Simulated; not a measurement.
## ZnAl2O4 (0 0 1) on diamond (0 0 1) (film strained to the substrate, started from cuts of the bulks and a machine-learned relaxation; metallic without spin polarisation, with no gap by band count; slabs C80 and Al16O32Zn8, both on their formulas)

A periodic stack without vacuum, ZnAl2O4 (0 0 1) on diamond (0 0 1) (film strained to the substrate, started from cuts of the bulks and a machine-learned relaxation; metallic without spin polarisation, with no gap by band count; slabs C80 and Al16O32Zn8, both on their formulas): substrate slab C80, film Al16O32Zn8, surface cells [[-3, -1], [-1, -2]] and [[1, 0], [1, 1]], film strained by -2.3 and -2.3 %, outermost planes C/C and AlO/Zn as cut, which need not be the usual terminations.

The start was prepared with a machine-learned potential, and the result is one local minimum without spin polarisation, with the in-plane cell held and forces under 0.04 eV/Å (with spin polarisation, larger forces remain); the film can end far from its bulk form.

The numbers are results of PBE (plane waves to 420 eV, PAW), not measurements. Spin–orbit coupling is left out; PBE gaps are too small against experiment. Its k-point mesh 4×4×1, Fermi–Dirac width 0.05 eV.

interface area: 31.9 Å²
period: 33.28 Å
heights between the nearest atoms of the two slabs at the two interfaces: 1.25 and 1.93 Å
Al–C contacts across the interfaces within 1.22 times the sum of covalent radii: 2, mean 2.30 Å
C–Zn contacts across the interfaces within 1.22 times the sum of covalent radii: 1, mean 1.93 Å
C–O contacts across the interfaces within 1.22 times the sum of covalent radii: 1, mean 1.25 Å
two interfaces: unlike, so that offsets are their mean
spin-polarised check at this geometry: keeps a moment of 1.84 μB per cell, energy -0.25 eV, with a gap of about 0.05 eV by band count; the geometry and the slope below are from the higher state without spin polarisation
slope of the mean potential energy in the substrate: +3.3 MV/cm × e

```xyz
136
Lattice="5.6467 0.0006 -0.0714 0.0005 5.6464 0.0957 0.0536 -1.7940 33.2581" Properties=species:S:1:pos:R:3 pbc="T T T"
C      4.1791     3.8286     1.9492
C      1.8682     4.8786     1.9891
C      3.1054     1.5943     1.8554
C      0.8431     2.7780     1.9664
C      5.2500     0.4188     1.8075
C      2.8115     3.9245     1.2710
C      0.4994     5.0145     1.3403
C      2.1947     2.6650     1.2799
C      5.5292     3.7567     1.2344
C      4.1676     1.0232     0.9929
C      4.8041     2.0871     3.7060
C      2.5367     3.2250     3.8001
C      3.5999     5.5081     3.7794
C      1.3778     0.9749     3.6798
C      0.2219     4.3683     3.8487
C      3.7102     2.6619     2.8725
C      1.3690     3.8107     3.0175
C      2.4672     0.4218     2.7336
C      0.2648     1.5601     2.7804
C      4.6717     4.9637     2.8988
C      4.2251     3.7662     5.5461
C      1.9617     4.9006     5.5858
C      3.0981     1.5052     5.5109
C      0.8417     2.6319     5.5614
C      5.3516     0.3815     5.4634
C      3.0831     4.3519     4.6831
C      0.8163     5.4879     4.7095
C      1.9641     2.0759     4.6371
C      5.3444     3.2117     4.6351
C      4.2133     0.9590     4.5897
C      4.8125     2.0420     7.2877
C      2.5529     3.1714     7.3369
C      3.6839     5.4285     7.3590
C      1.4249     0.9121     7.3099
C      0.2952     4.2992     7.3842
C      3.6677     2.6224     6.4210
C      1.4129     3.7508     6.4666
C      2.5438     0.3626     6.3937
C      0.2825     1.4929     6.4416
C      4.8051     4.8793     6.4444
C      4.2699     3.7047     9.1109
C      2.0085     4.8347     9.1551
C      3.1450     1.4454     9.0836
C      0.8838     2.5737     9.1334
C      5.3997     0.3165     9.0368
C      3.1296     4.2850     8.2412
C      0.8712    -0.2322     8.1909
C      2.0004     2.0256     8.2163
C      5.3882     3.1553     8.1941
C      4.2599     0.8962     8.1672
C      4.8496     1.9879    10.8683
C      2.5988     3.1117    10.9137
C      3.7314    -0.2835    10.8224
C      1.4671     0.8538    10.8674
C      0.3508     4.2262    10.9617
C      3.7155     2.5627     9.9944
C      1.4607     3.6865    10.0398
C      2.5882     0.3011     9.9580
C      0.3243     1.4334    10.0130
C      4.8520     4.8140    10.0142
C      4.3436     3.6494    12.7680
C      2.1337     4.7624    12.7093
C      3.0963     1.4045    12.6250
C      0.9023     2.5042    12.7816
C      5.4574     0.2439    12.5025
C      3.2101     4.2149    11.8237
C      0.9451    -0.3028    11.7310
C      2.0059     1.9796    11.7879
C      5.4335     3.0930    11.8196
C      4.2832     0.8363    11.7085
C      4.6228     1.4020    14.2180
C      2.6403     3.0307    14.4524
C      4.0065     0.1604    14.2033
C      1.2942     0.3756    14.3829
C      0.6446     4.6265    14.4585
C      3.7256     2.4527    13.6134
C      1.5445     3.6835    13.6518
C      2.6162     0.2497    13.5686
C      0.3249     1.2768    13.5992
C      4.9610     4.8258    13.6277
Al     1.0388     3.9568    16.6283
Al     5.4082    -0.4741    18.6669
Al     1.0120     0.8108    16.6116
Al     2.5821    -0.4541    18.6301
Al     4.0186     0.9072    20.7929
Al     2.6435     2.2812    22.9290
Al     4.0157     3.7303    20.8415
Al     5.4649     2.2824    22.8841
Al     1.2568     3.6569    25.0531
Al     5.5244    -0.6169    27.0281
Al     1.2564     0.8307    25.0053
Al     2.6929    -0.6173    27.0629
Al     4.1358     0.7420    29.1441
Al     2.6834     2.1316    31.1807
Al     4.1366     3.5971    29.1941
Al     5.6431     2.1348    31.1414
O      2.6087     2.9648    15.7004
O      1.1603     0.8191    18.6269
O      5.8272     2.3830    16.4834
O      1.1913     3.8932    18.6423
O      3.9892     0.8337    18.8513
O      2.3744    -0.3735    16.7790
O      3.9916     3.8774    18.8969
O      5.3940    -0.4433    16.8132
O      5.2868    -0.5062    20.6100
O      4.0521     3.5566    22.7988
O      2.7580    -0.5018    20.6316
O      4.0530     1.0112    22.7532
O      1.2322     3.5554    23.1197
O      5.2993     2.3177    20.9556
O      1.2318     1.0015    23.0755
O      2.7541     2.3163    21.0056
O      2.5263     2.2459    24.8853
O      1.2834     0.6553    26.9642
O      5.6317     2.2464    24.8446
O      1.2837     3.7621    27.0162
O      4.1106     0.6491    27.2189
O      2.5333    -0.5822    25.1283
O      4.1103    -1.8886    27.1759
O      5.6320    -0.5819    25.0905
O      5.4130    -0.6517    29.0033
O      4.1680     3.3838    31.2099
O      2.8564    -0.6520    29.0362
O      4.1603     0.8835    31.1714
O      1.3476     3.3462    31.4849
O      5.3932     2.1666    29.2815
O      1.3380     0.9115    31.4430
O      2.8833     2.1667    29.3144
Zn     4.3799     2.3736    17.7458
Zn     1.2119     2.3465    19.8135
Zn     1.2214    -0.5231    21.8306
Zn     4.0683    -0.5592    23.9055
Zn     4.0952     2.2245    26.0419
Zn     1.3003     2.1884    28.1517
Zn     1.3275    -0.6758    30.3343
Zn     4.1911    -0.7120    32.3201
```
